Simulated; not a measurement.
## zincblende BP (F-43m), uniaxial stress along [110]: does the functional matter?

```cif
data_BP
_chemical_formula_sum 'B1 P1'
_space_group_name_H-M_alt 'P 1'
_space_group_IT_number 1
_cell_length_a 3.19623
_cell_length_b 3.19623
_cell_length_c 3.19623
_cell_angle_alpha 60.000
_cell_angle_beta 60.000
_cell_angle_gamma 60.000
loop_
_space_group_symop_operation_xyz
  'x, y, z'
loop_
_atom_site_label
_atom_site_type_symbol
_atom_site_fract_x
_atom_site_fract_y
_atom_site_fract_z
_atom_site_occupancy
B1 B 0.00000 0.00000 0.00000 1
P1 P 0.25000 0.25000 0.25000 1
```

One set of cells (cell and atoms relaxed with PBEsol, then loaded; compression positive), bands by the program at 2 levels. SOC is spin-orbit coupling.

| Level | gap at -20.00 GPa (eV) | gap unloaded (eV) | gap at 12.00 GPa (eV) |
|---|---|---|---|
| PBE+SOC | 0.362 | 1.209 | 0.864 |
| r2SCAN+SOC | 0.491 | 1.383 | 1.020 |

Task: Do the levels agree better on the gap or on its shift under load?

Result: Loaded minus unloaded: PBE+SOC -0.847 and -0.345 eV; r2SCAN+SOC -0.892 and -0.363 eV. The unloaded gaps spread over 0.174 eV and the shifts over 0.045 eV, so the levels agree better on the shift. Adding the shifts of PBE+SOC to the unloaded gap of r2SCAN+SOC gives 0.536 and 1.038 eV, against 0.491 and 1.020 eV computed.

 Gaps are resolved to about 0.01 eV; the mean electron masses of the levels agree within half at each load. Every relaxation keeps the zincblende phase, so a transition, a distortion that breaks the symmetry or fracture can't show.
